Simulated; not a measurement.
The reference is PbS in the rock salt structure (space group Fm-3m, No. 225; a = 6.009 Å).

(Cell as relaxed with PBE.)

Levels (PAW, earlier PAW set): PBE (420 eV, no SOC); r2SCAN (500 eV, no SOC).

Each level relaxes its own structure.

| base | PBE | r2SCAN |
|---|---|---|
| volume per atom | 27.12 Å³ | 26.66 Å³ |
| lattice parameter a | 6.009 Å | 5.975 Å |
| band gap | 0.50 eV | 0.70 eV |

Modification: full substitution S → Te; the structure is relaxed again.

| quantity | PBE | r2SCAN |
|---|---|---|
| shortest interatomic distance | 3.285 Å | 3.268 Å |
| band gap | 0.83 eV | 1.10 eV |
| shift of the gap caused by the change | +0.33 eV | +0.39 eV |

PBE's shortest interatomic distance lies 0.017 Å above r2SCAN's (0.5 %); PBE's band gap lies 0.262 eV below r2SCAN's; PBE's shift of the gap caused by the change lies 0.06 eV below r2SCAN's. Neither level is exact; r2SCAN is the comparison here, not a measurement.

Spin-orbit coupling, left out here, narrows the gaps of lead chalcogenides strongly, and PbTe's more than PbS's. The effect is as large as the shifts shown, so neither the gaps nor the sign of their shift should be carried over to the real materials. No phonon test of stability was made.
